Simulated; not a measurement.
Take MoTe2 (space group P6_3/mmc, No. 194; layered, stacked along the Cartesian z axis) as the base.

```
MoTe2
1.0
    3.43402     0.00000     0.00000
   -1.71701     2.97395     0.00000
    0.00000     0.00000    13.32941
Te Mo
4 2
Direct
  0.66667   0.33333   0.38621
  0.33333   0.66667   0.88621
  0.33333   0.66667   0.61379
  0.66667   0.33333   0.11379
  0.66667   0.33333   0.75000
  0.33333   0.66667   0.25000
```

Cartesian axes are those of the cell as printed.

Method: PBEsol-D3(BJ) (PAW, without spin-orbit coupling).

It is then changed as follows: uniaxial strain ε_xx = −3.00 %, all other strain components held at zero; the atoms relax in the strained cell.

Problem. Predict the stress tensor and what it implies for the stiffness.

Solution. Stress of the strained cell less that of the base (GPa, compression positive):
```
   5.36    0.00    0.00
   0.00    1.01    0.00
   0.00    0.00    0.85
```

Then −Δσ_ii/ε with ε = -0.0300 gives secant stiffness values (nonlinear terms included at this strain): C11 ≈ 179 GPa, C12 ≈ 34 GPa and C13 ≈ 28 GPa.

As a check, the harmonic strain energy −½ V₀ Δσ:ε is 11 meV/atom; the computed energy rise is 11 meV/atom.

No phonon test of stability was made.
